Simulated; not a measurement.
KI: point defects

Consider a 16-atom supercell of KI in the rock salt structure (space group Fm-3m, No. 225; a = 7.007 Å) at its relaxed geometry.

One neutral defect a cell, atoms relaxed at fixed cell.

Level of theory: PBEsol, PAW, cutoff 420 eV, without spin-orbit coupling.

```tsv
case	largest displacement of a host atom from its site in the perfect cell	pressure
perfect supercell	–	0.0 GPa
Na on a K site, symmetric start	0.11 Å	-0.3 GPa
H interstitial (started 2.48 Å from the nearest host atom), symmetric start	0.10 Å	0.2 GPa
Sb on a I site, symmetric start	0.05 Å	0.1 GPa
I on a K site (antisite)	(withheld)	(withheld)
I interstitial (started 2.74 Å from the nearest host atom)	(withheld)	(withheld)
```

Q: Some entries are withheld; estimate them.

A: 
- I on a K site (antisite), largest displacement of a host atom from its site in the perfect cell: 0.30 Å
- I on a K site (antisite), pressure: 0.3 GPa
- I interstitial (started 2.74 Å from the nearest host atom), largest displacement of a host atom from its site in the perfect cell: 0.75 Å
- I interstitial (started 2.74 Å from the nearest host atom), pressure: 1.6 GPa

Other magnetic orders, which the real material may have, were not ruled out. The cell is small, so the values are those of an ordered compound at a high defect concentration; dilute-limit values will differ. A case with no gap was solved on a k-mesh chosen for an insulator, which is coarse for it. Defects with a symmetric start kept the site's symmetry and may sit on a saddle; the others started slightly shaken. Seeded moments were not kept for Na on a K site.
